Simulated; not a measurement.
**Ni3Sn2S2: element substitutions**

Start from Ni3Sn2S2 (space group R-3m, No. 166; a = 5.424 Å, c = 13.031 Å (hexagonal axes); non-magnetic).

Each row replaces one element on all its sites; cell and atoms are relaxed.

Level of theory: DFT with PBEsol, PAW potentials and a 420 eV plane-wave cutoff, spin-orbit coupling left out.

Candidates:
(a) Sn → Fe
(b) Sn → Mn
(c) Ni → Pb

For the base:

| Property | Value |
|---|---|
| Shortest interatomic distance | 2.163 Å |

### Question
Order them by shortest interatomic distance, highest first.

### Answer
(c) Ni → Pb (2.625 Å), (a) Sn → Fe (2.151 Å), (b) Sn → Mn (2.135 Å)

Other magnetic orders, which the real material may have, were not ruled out. Stability against distortions was not tested. As relaxed here, Fe2Ni3S2, Mn2Ni3S2 and Sn2Pb3S2 are hypothetical phases, not in the database extracts checked. Seeded moments were not kept for the base. Spin-polarised in the final run: Fe2Ni3S2 and Mn2Ni3S2; the other runs are not. Sn2Pb3S2 changed shape or symmetry markedly on relaxing and may have left the parent's structure type.
